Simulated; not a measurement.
Results of r²SCAN (PAW) for cubic perovskite CsPbF₃.

Settings: plane-wave cutoff 560 eV, 8×8×8 k mesh, Fermi–Dirac smearing 0.01 eV, scalar-relativistic PAW data made under PBE.

Energies at three volumes about the minimum:

```csv
V (Å³/atom),E − E_lowest (meV/atom)
22.124,1.34
22.575,0.00
23.027,1.26
```

**Question.** Fit a parabola by hand: where is the minimum, what lattice constant follows, and what is the bulk modulus?

**Answer.** Slopes: (0.00 − 1.34)/(22.575 − 22.124) = -2.971 and (1.26 − 0.00)/(23.027 − 22.575) = 2.788 meV/Å³. Curvature E″ = 2 × (2.788 − (-2.971))/(23.027 − 22.124) = 12.755 meV/Å⁶. From the middle of the first interval, the slope vanishes at V0 = 22.3495 − (-2.971)/12.755 = 22.582 Å³/atom. B = V0 E″ = 22.582 × 12.755 meV/Å³ × 0.1602 GPa per meV/Å³ = 46.1 GPa. With 5 atoms in the cube, a = (5 × 22.582)^(1/3) = 4.833 Å. The full Birch–Murnaghan fit to all volumes gives V0 = 22.574 Å³/atom and B0 = 45.8 GPa.
